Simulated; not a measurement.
**A computed series for Ni: response to strain**

The reference is Ni in the fcc (Cu type) structure (space group Fm-3m, No. 225; a = 3.5206 Å; ferromagnetic; relaxed with 0.1 eV smearing). Axes: x, y, z lie along the cube axes.

Strains are applied to the cell and any free atomic positions relax; under biaxial strain the out-of-plane vector relaxes too; under stress the whole cell relaxes.

Method: PBE (plane waves to 420 eV, PAW, no SOC).

Notes on the quantities. energy relative to the base: free energy F.

```json
[
 {"change": "base", "shortest interatomic distance": "2.489 Å", "energy relative to the base": "0 meV/atom"},
 {"change": "biaxial strain +2.25 %, plane normal [001], relaxed out of plane", "shortest interatomic distance": "2.485 Å", "energy relative to the base": "+7.7 meV/atom"},
 {"change": "biaxial strain +4.80 %, plane normal [001], relaxed out of plane", "shortest interatomic distance": "2.479 Å", "energy relative to the base": "+30 meV/atom"},
 {"change": "isotropic strain −4.87 %", "shortest interatomic distance": "2.368 Å", "energy relative to the base": "+174 meV/atom"},
 {"change": "isotropic strain −4.79 %", "shortest interatomic distance": "2.370 Å", "energy relative to the base": "+168 meV/atom"},
 {"change": "isotropic strain +3.67 %", "shortest interatomic distance": "2.581 Å", "energy relative to the base": "+71 meV/atom"},
 {"change": "uniaxial strain ε_xx = −1.29 %", "shortest interatomic distance": "___", "energy relative to the base": "___"},
 {"change": "uniaxial strain ε_xx = +1.05 %", "shortest interatomic distance": "2.489 Å", "energy relative to the base": "+1.0 meV/atom"},
 {"change": "uniaxial strain ε_zz = −2.10 %", "shortest interatomic distance": "2.463 Å", "energy relative to the base": "+4.3 meV/atom"},
 {"change": "uniaxial stress, 1 GPa compression along x", "shortest interatomic distance": "2.485 Å", "energy relative to the base": "+0.2 meV/atom"}
]
```

What belongs in the blanks?


- uniaxial strain ε_xx = −1.29 %, shortest interatomic distance: 2.473 Å
- uniaxial strain ε_xx = −1.29 %, energy relative to the base: +1.6 meV/atom

Other magnetic orders, which the real material may have, were not ruled out. Stability under load was not tested beyond the relaxation.

The program is a code for electronic structure.
